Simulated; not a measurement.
Start from CdTe in the rock salt structure (space group Fm-3m, No. 225; a model cell; relaxed with 0.1 eV smearing).

```
CELL_PARAMETERS angstrom
      0.00000     3.01183     3.01183
      3.01183     0.00000     3.01183
      3.01183     3.01183     0.00000
ATOMIC_POSITIONS crystal
  Cd 0.50000 0.50000 0.50000
  Te 0.00000 0.00000 0.00000
```

Cartesian axes are those of the cell as printed.

Method: PBE-D3(BJ) (PAW; 420 eV plane waves; without spin-orbit coupling).

Before the change:

- Shortest interatomic distance = 3.012 Å

It is then changed as follows: uniaxial stress, 0.5 GPa tension along x, with the cell and atoms free to relax against it.

### Question
How does this affect the shortest interatomic distance and strain response?

### Answer
The shortest interatomic distance shrinks by 0.004 Å, from 3.012 Å to 3.008 Å; the strain response (xx, yy, zz) amounts to (+0.57, −0.12, −0.12) %.

Beyond what the load breaks, stability against distortions was not tested. The base started in Pnma and relaxed to Fm-3m at this level. The final runs are not spin-polarised. This is not the structure that CdTe has at room temperature and ambient pressure.
